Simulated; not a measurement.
Consider Si in the diamond structure (space group Fd-3m, No. 227; a = 5.4338 Å). Axes: x, y, z lie along the cube axes.

Method: Kohn–Sham DFT with the PBEsol functional, run with PAW and 420 eV plane waves, no spin-orbit coupling.

A first run, uniaxial strain ε_yy = −0.77 %, gives secant values C11 ≈ 160 GPa and C12 ≈ 64 GPa from its stress. A second run applies biaxial strain −1.29 %, plane normal [001], relaxed out of plane.

### Question
What does linear elasticity predict for −ε⊥/ε∥ in the second run, and what does the run give?

### Answer
Linear elasticity: 2 C12/C11 = 0.80. The run gives 0.79; the two agree within the rounding of C11 and C12, so this small difference can't be read as a measure of nonlinear terms.

Whether these cells are dynamically stable was not tested.
